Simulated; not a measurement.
Consider a (001) superlattice of 1 unit cells of BaTiO3 and 2 of BaHfO3 (both in the cubic perovskite type), in-plane lattice that of BaTiO3; the cell holds Ba3O9Ti1Hf2 (BaTiO3 held in this type, which need not be the stable form; untilted and non-polar, as the cell's symmetry holds it, where a distortion can lie lower).

These are PBE (plane waves to 420 eV, PAW) values and carry that method's errors. Spin–orbit coupling is left out; the runs are not spin-polarised; PBE gaps are too small against experiment. Its k-point mesh 6×6×2, Fermi–Dirac width 0.01 eV.

Problem. Predict its period and gap.

Solution. 
- period = 12.65 Å
- in-plane lattice vector = 4.019 Å
- strain of bulk BaHfO3 held on this lattice, in plane and along the normal = -4.45 %, then +2.61 %
- PBE gap of the superlattice over the mesh and listed points off it = 1.89 eV
